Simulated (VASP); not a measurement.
CsPbCl3: shear stress against shear

CsPbCl3 (cubic perovskite, Pm-3m, 37.642 Å³/atom and stress up to 0.01 GPa in the relaxed cell, cube axes along x, y and z) under an engineering shear γ in the xy plane. PBE in VASP (plane waves, PAW), 480 eV, 6×6×6 Γ-centred mesh, Gaussian smearing 0.05 eV; ions are relaxed, or left where forces stay under 0.02 eV/Å, within the symmetry of each cell. Against the start cell, which lies near the measured one, the relaxed cell differs by 6.6 % in volume; the values below rest on it. Stress is positive for a compressed cell.

Here s stands for strain and y for shear stress.

| strain (%) | shear stress (GPa) |
|---|---|
| 0.00 | 0.00 |
| 0.50 | -0.03 |
| 1.00 | -0.05 |
| 1.50 | -0.08 |
| 3.00 | ? |

### Question
Fit y against s with a straight line, and predict the withheld value at s = 3.00.

### Answer
Means: s 0.75000, y -0.040. About the means, the sum of products is -0.065000 and the sum of squares of s is 1.2500; the slope is their ratio. Least squares gives y = -0.001 - 0.0520·s. Residuals (row less fit): 0.001, -0.003, 0.003, -0.001; standard error 0.003 (degrees of freedom: 2). The slope gives the elastic constant C44 = 5.2 ± 0.3 GPa (± standard error of the fit, which holds the terms cut off). At the withheld row, y = -0.001 - 0.0520 × 3.0 = -0.157 GPa. The calculation gives -0.16 GPa, which the fit meets to the printed digits. The row lies outside the fitted rows, so this is an extrapolation. The scatter of the fitted rows lies at the last printed digit.

The primitive cell can neither tilt nor turn polar against its symmetry, as such crystals can under strain. Spin-orbit coupling is left out, which can shift these values for the heavy elements here. CsPbCl3 is here the ideal cubic form; the compound distorts at low or room temperature. Rows are the converged runs of the series near zero and its far end, less any whose ions stayed unrelaxed beside relaxed ones; series whose fitted rows scatter by over a few per cent of the range, as at a crossing or softening among them, aren't shown in this form. Most that stay on the fit to the last digits aren't either.
